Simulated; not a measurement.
Consider the energy of one form of SiC over another. The value is E(A) − E(B), in meV per atom.

A: SiC (2H, wurtzite, P6₃mc), 4 atoms in the cell, strained: lattice held at the given values, k-point mesh 11×11×6 on the run's own vectors.
```
CELL_PARAMETERS angstrom
      3.07874     0.00000     0.00000
     -1.53937     2.66626     0.00000
      0.00000     0.00000     5.02755
ATOMIC_POSITIONS crystal
  C  0.00000 0.00000 0.00067
  Si 0.33333 0.66667 0.12433
  C  0.33333 0.66667 0.50067
  Si 0.00000 0.00000 0.62433
```

B: SiC (3C, zinc blende, F-43m), 6 atoms in the cell, strained: lattice held at the given values, k-point mesh 11×11×4 on the run's own vectors.
```xyz
6
Lattice="3.0787 0.0000 0.0000 -1.5394 2.6663 0.0000 0.0000 0.0000 7.5413" Properties=species:S:1:pos:R:3 pbc="T T T"
C      0.0000     0.0000     0.0000
Si     0.0000     1.7775     0.6284
C      0.0000     1.7775     2.5138
Si     1.5394     0.8888     3.1422
C      1.5394     0.8888     5.0276
Si     0.0000     0.0000     5.6560
```

Computed with an electronic-structure code (plane waves, PAW), the program's default PAW set, cutoff 420 eV, 500 eV for r2SCAN. The structures are at rest with PBE, within the held lattices; other levels are single points on them. HSE06 runs on coarser k-point meshes, mended by the PBE difference between the two meshes. Neutral cells; Fermi-Dirac smearing of at most 0.05 eV in the solids, energies taken to zero width. The lattices are those relaxed with PBE or held as stated, so at other levels the solids can be strained, which adds to the spread. A dispersion term (D3(BJ), or D4 for r2SCAN) was computed beside these levels and is taken off wherever the name lacks it. Static lattices, no vibrational contributions. Cells are local rest points, mostly with their start's symmetry.

Give the value at the level r2SCAN.

4 meV/atom for A less B, so SiC (3C, zinc blende, F-43m) (B) lies lower.

How does the value move with the functional?


```tsv
Method	value (meV/atom)	less r2SCAN
PBE	3	-1
HSE06	2	-2
```

The levels span only 2 meV/atom, too little to tell them apart.

The program is a code for electronic structure.
